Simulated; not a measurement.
## TaP (space group I4_1md, No. 109; a cell from a computed database, its experimental status unchecked)

TaP is taken in the tetragonal space group I4₁md (No. 109), Pearson symbol tI8. Conventional cell: a = b = 3.310 Å, c = 11.272 Å, α = β = γ = 90.00°. Ta on 4a sees 6 P at 2.509–2.519 Å and 8 Ta at 3.268–3.310 Å. P on 4a is coordinated by 6 Ta at 2.509–2.519 Å (trigonal prismatic). (Neighbours: up to the widest gap in distance over summed covalent radii, below 1.35, at either atom; cation-cation and far metal-metal contacts left out.)
(The calculation used a cell of 4 atoms; values per cell refer to that cell.)

Method: PBEsol/PAW, no spin-orbit coupling. Γ-centred 20×20×20 mesh, Fermi–Dirac width 0.05 eV.

The volume per atom is 15.44 Å³, the density is 11.40 g/cm³ and the band gap comes out as zero. The total energy comes out as -5274.305 eV/atom (σ→0; compares only within this code and set-up).

With Ta present, leaving out spin-orbit coupling can change the band edges. Stability against distortions was not tested. The final runs are not spin-polarised. The zero gap agrees with the known nature of TaP, a Weyl semimetal; the Weyl points themselves need spin-orbit coupling to be described.
